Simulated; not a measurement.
Starting structure for a constructed model of the (100) surface of fcc Ir, a pseudomorphic layer of Pt in the host's stacking (bottom of the slab: a bare face, its two planes held).

```yaml
crystal:
  lattice:
    - [2.73720, 0.00000, 0.00000]
    - [0.00000, 2.73720, 0.00000]
    - [0.00000, 0.00000, 28.00000]
  atoms:
    - { symbol: Ir, position: [0.50000, 0.50000, 0.28886] }
    - { symbol: Ir, position: [0.00000, 0.00000, 0.35799] }
    - { symbol: Ir, position: [0.50000, 0.50000, 0.42711] }
    - { symbol: Ir, position: [0.00000, 0.00000, 0.49624] }
    - { symbol: Ir, position: [0.50000, 0.50000, 0.56536] }
    - { symbol: Ir, position: [0.00000, 0.00000, 0.63449] }
    - { symbol: Pt, position: [0.50000, 0.50000, 0.71114] }
```

Method: PBE (plane waves to 420 eV, PAW).

Set-up: 7 atoms, 11.8 Å thick at the start; mesh 14x14x1; 0.1 eV smearing; dipole correction on; 2 atoms held, the rest relaxed; held to the start's symmetry, so lower structures may exist; no spin, no spin-orbit, no U. Held atoms (counted from 1): 1, 2.

**Question.** Which atoms move most when this structure relaxes, how far, and what energy is gained?

**Answer.** the energy falls by 0.17 eV. It is one candidate, not shown to be the stable structure of the face. Moves over a fifth of the largest (Å, atoms counted from 1):

| atom | Δx | Δy | Δz |
|---|---|---|---|
| Pt7 | 0.00 | 0.00 | -0.24 |

Path of the relaxation:

```
step  E − E_final (eV)  largest force component (eV/Å)
----  ----------------  ------------------------------
1                0.167                           1.282
2                0.030                           0.630
3                0.002                           0.095
4                0.000                           0.016
5                0.000                           0.016
```
